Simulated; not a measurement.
Start of a relaxation of TiB2(0001), Ti-ended-slab on InSe (a run towards one local minimum of the spacing) (the planes next to the gap being Se below and Ti above; layers strained to one cell):

```yaml
crystal:
  lattice:
    - [8.05816, 0.00000, 0.00000]
    - [-4.02908, 6.97858, 0.00000]
    - [0.00000, 0.00000, 32.20000]
  atoms:
    - { symbol: Se, position: [0.33333, 0.16667, 0.27950] }
    - { symbol: Se, position: [0.33333, 0.66667, 0.27950] }
    - { symbol: Se, position: [0.83333, 0.16667, 0.27950] }
    - { symbol: Se, position: [0.83333, 0.66667, 0.27950] }
    - { symbol: In, position: [0.16667, 0.33333, 0.31925] }
    - { symbol: In, position: [0.16667, 0.83333, 0.31925] }
    - { symbol: In, position: [0.66667, 0.33333, 0.31925] }
    - { symbol: In, position: [0.66667, 0.83333, 0.31925] }
    - { symbol: In, position: [0.16667, 0.33333, 0.40683] }
    - { symbol: In, position: [0.16667, 0.83333, 0.40683] }
    - { symbol: In, position: [0.66667, 0.33333, 0.40683] }
    - { symbol: In, position: [0.66667, 0.83333, 0.40683] }
    - { symbol: Se, position: [0.33333, 0.16667, 0.44658] }
    - { symbol: Se, position: [0.33333, 0.66667, 0.44658] }
    - { symbol: Se, position: [0.83333, 0.16667, 0.44658] }
    - { symbol: Se, position: [0.83333, 0.66667, 0.44658] }
    - { symbol: Ti, position: [0.23810, 0.04762, 0.52112] }
    - { symbol: Ti, position: [0.38095, 0.47619, 0.52112] }
    - { symbol: Ti, position: [0.52381, 0.90476, 0.52112] }
    - { symbol: Ti, position: [0.66667, 0.33333, 0.52112] }
    - { symbol: Ti, position: [0.80952, 0.76190, 0.52112] }
    - { symbol: Ti, position: [0.95238, 0.19048, 0.52112] }
    - { symbol: Ti, position: [0.09524, 0.61905, 0.52112] }
    - { symbol: Ti, position: [0.23810, 0.04762, 0.62081] }
    - { symbol: Ti, position: [0.38095, 0.47619, 0.62081] }
    - { symbol: Ti, position: [0.52381, 0.90476, 0.62081] }
    - { symbol: Ti, position: [0.66667, 0.33333, 0.62081] }
    - { symbol: Ti, position: [0.80952, 0.76190, 0.62081] }
    - { symbol: Ti, position: [0.95238, 0.19048, 0.62081] }
    - { symbol: Ti, position: [0.09524, 0.61905, 0.62081] }
    - { symbol: Ti, position: [0.23810, 0.04762, 0.72050] }
    - { symbol: Ti, position: [0.38095, 0.47619, 0.72050] }
    - { symbol: Ti, position: [0.52381, 0.90476, 0.72050] }
    - { symbol: Ti, position: [0.66667, 0.33333, 0.72050] }
    - { symbol: Ti, position: [0.80952, 0.76190, 0.72050] }
    - { symbol: Ti, position: [0.95238, 0.19048, 0.72050] }
    - { symbol: Ti, position: [0.09524, 0.61905, 0.72050] }
    - { symbol: B, position: [0.04762, 0.80952, 0.57096] }
    - { symbol: B, position: [0.19048, 0.23810, 0.57096] }
    - { symbol: B, position: [0.33333, 0.66667, 0.57096] }
    - { symbol: B, position: [0.47619, 0.09524, 0.57096] }
    - { symbol: B, position: [0.61905, 0.52381, 0.57096] }
    - { symbol: B, position: [0.76190, 0.95238, 0.57096] }
    - { symbol: B, position: [0.90476, 0.38095, 0.57096] }
    - { symbol: B, position: [0.00000, 0.00000, 0.57096] }
    - { symbol: B, position: [0.14286, 0.42857, 0.57096] }
    - { symbol: B, position: [0.28571, 0.85714, 0.57096] }
    - { symbol: B, position: [0.42857, 0.28571, 0.57096] }
    - { symbol: B, position: [0.57143, 0.71429, 0.57096] }
    - { symbol: B, position: [0.71429, 0.14286, 0.57096] }
    - { symbol: B, position: [0.85714, 0.57143, 0.57096] }
    - { symbol: B, position: [0.04762, 0.80952, 0.67065] }
    - { symbol: B, position: [0.19048, 0.23810, 0.67065] }
    - { symbol: B, position: [0.33333, 0.66667, 0.67065] }
    - { symbol: B, position: [0.47619, 0.09524, 0.67065] }
    - { symbol: B, position: [0.61905, 0.52381, 0.67065] }
    - { symbol: B, position: [0.76190, 0.95238, 0.67065] }
    - { symbol: B, position: [0.90476, 0.38095, 0.67065] }
    - { symbol: B, position: [0.00000, 0.00000, 0.67065] }
    - { symbol: B, position: [0.14286, 0.42857, 0.67065] }
    - { symbol: B, position: [0.28571, 0.85714, 0.67065] }
    - { symbol: B, position: [0.42857, 0.28571, 0.67065] }
    - { symbol: B, position: [0.57143, 0.71429, 0.67065] }
    - { symbol: B, position: [0.71429, 0.14286, 0.67065] }
    - { symbol: B, position: [0.85714, 0.57143, 0.67065] }
```

These are PBE+D3(BJ) (plane waves to 420 eV, PAW) values and carry that method's errors. Scalar-relativistic, without spin–orbit coupling; the runs are not spin-polarised. Its k-point mesh 5×5×1, Fermi–Dirac width 0.05 eV. A dipole correction is on.

Held fixed: the whole cell; x and y of atoms 31, 32, 33, 34, 35, 36, 37, 52, 53, 54, 55, 56, 57, 58 are held; free forces relaxed under 0.02 eV/Å.

Q: What does it relax into, and how much energy is released?

A: The energy falls by 4.566 eV, and the end has space group P3, which the start had and the run cannot lower; the largest move of an atom within the cell is 1.130 Å (Se16).

```yaml
crystal:
  lattice:
    - [8.05816, 0.00000, 0.00000]
    - [-4.02908, 6.97858, 0.00000]
    - [0.00000, 0.00000, 32.20000]
  atoms:
    - { symbol: Se, position: [0.29707, 0.15647, 0.29749] }
    - { symbol: Se, position: [0.33333, 0.66667, 0.31065] }
    - { symbol: Se, position: [0.84353, 0.14060, 0.29749] }
    - { symbol: Se, position: [0.85940, 0.70293, 0.29749] }
    - { symbol: In, position: [0.15229, 0.32602, 0.34821] }
    - { symbol: In, position: [0.17373, 0.84771, 0.34821] }
    - { symbol: In, position: [0.66667, 0.33333, 0.30876] }
    - { symbol: In, position: [0.67398, 0.82627, 0.34821] }
    - { symbol: In, position: [0.08563, 0.26997, 0.43634] }
    - { symbol: In, position: [0.18434, 0.91437, 0.43634] }
    - { symbol: In, position: [0.66667, 0.33333, 0.39601] }
    - { symbol: In, position: [0.73003, 0.81566, 0.43634] }
    - { symbol: Se, position: [0.43442, 0.31124, 0.46063] }
    - { symbol: Se, position: [0.33333, 0.66667, 0.45612] }
    - { symbol: Se, position: [0.68876, 0.12318, 0.46063] }
    - { symbol: Se, position: [0.87682, 0.56558, 0.46063] }
    - { symbol: Ti, position: [0.24009, 0.05622, 0.51804] }
    - { symbol: Ti, position: [0.37560, 0.47807, 0.51797] }
    - { symbol: Ti, position: [0.52193, 0.89754, 0.51797] }
    - { symbol: Ti, position: [0.66667, 0.33333, 0.51791] }
    - { symbol: Ti, position: [0.81613, 0.75991, 0.51804] }
    - { symbol: Ti, position: [0.94378, 0.18387, 0.51804] }
    - { symbol: Ti, position: [0.10246, 0.62440, 0.51797] }
    - { symbol: Ti, position: [0.23810, 0.04821, 0.61469] }
    - { symbol: Ti, position: [0.38081, 0.47616, 0.61479] }
    - { symbol: Ti, position: [0.52384, 0.90465, 0.61479] }
    - { symbol: Ti, position: [0.66667, 0.33333, 0.61471] }
    - { symbol: Ti, position: [0.81011, 0.76190, 0.61469] }
    - { symbol: Ti, position: [0.95179, 0.18989, 0.61469] }
    - { symbol: Ti, position: [0.09535, 0.61919, 0.61479] }
    - { symbol: Ti, position: [0.23810, 0.04762, 0.71155] }
    - { symbol: Ti, position: [0.38095, 0.47619, 0.71158] }
    - { symbol: Ti, position: [0.52381, 0.90476, 0.71158] }
    - { symbol: Ti, position: [0.66667, 0.33333, 0.71164] }
    - { symbol: Ti, position: [0.80952, 0.76190, 0.71155] }
    - { symbol: Ti, position: [0.95238, 0.19048, 0.71155] }
    - { symbol: Ti, position: [0.09524, 0.61905, 0.71158] }
    - { symbol: B, position: [0.04859, 0.80993, 0.56518] }
    - { symbol: B, position: [0.19007, 0.23865, 0.56518] }
    - { symbol: B, position: [0.33333, 0.66667, 0.56627] }
    - { symbol: B, position: [0.47614, 0.09505, 0.56518] }
    - { symbol: B, position: [0.61891, 0.52386, 0.56518] }
    - { symbol: B, position: [0.76135, 0.95141, 0.56518] }
    - { symbol: B, position: [0.90495, 0.38109, 0.56518] }
    - { symbol: B, position: [0.00000, 0.00000, 0.56509] }
    - { symbol: B, position: [0.14180, 0.42827, 0.56526] }
    - { symbol: B, position: [0.28647, 0.85820, 0.56526] }
    - { symbol: B, position: [0.42856, 0.28633, 0.56585] }
    - { symbol: B, position: [0.57173, 0.71353, 0.56526] }
    - { symbol: B, position: [0.71367, 0.14223, 0.56585] }
    - { symbol: B, position: [0.85777, 0.57144, 0.56585] }
    - { symbol: B, position: [0.04762, 0.80952, 0.66445] }
    - { symbol: B, position: [0.19048, 0.23810, 0.66445] }
    - { symbol: B, position: [0.33333, 0.66667, 0.66458] }
    - { symbol: B, position: [0.47619, 0.09524, 0.66449] }
    - { symbol: B, position: [0.61905, 0.52381, 0.66449] }
    - { symbol: B, position: [0.76190, 0.95238, 0.66445] }
    - { symbol: B, position: [0.90476, 0.38095, 0.66449] }
    - { symbol: B, position: [0.00000, 0.00000, 0.66447] }
    - { symbol: B, position: [0.14278, 0.42859, 0.66449] }
    - { symbol: B, position: [0.28581, 0.85722, 0.66449] }
    - { symbol: B, position: [0.42851, 0.28581, 0.66451] }
    - { symbol: B, position: [0.57141, 0.71419, 0.66449] }
    - { symbol: B, position: [0.71419, 0.14269, 0.66451] }
    - { symbol: B, position: [0.85731, 0.57149, 0.66451] }
```
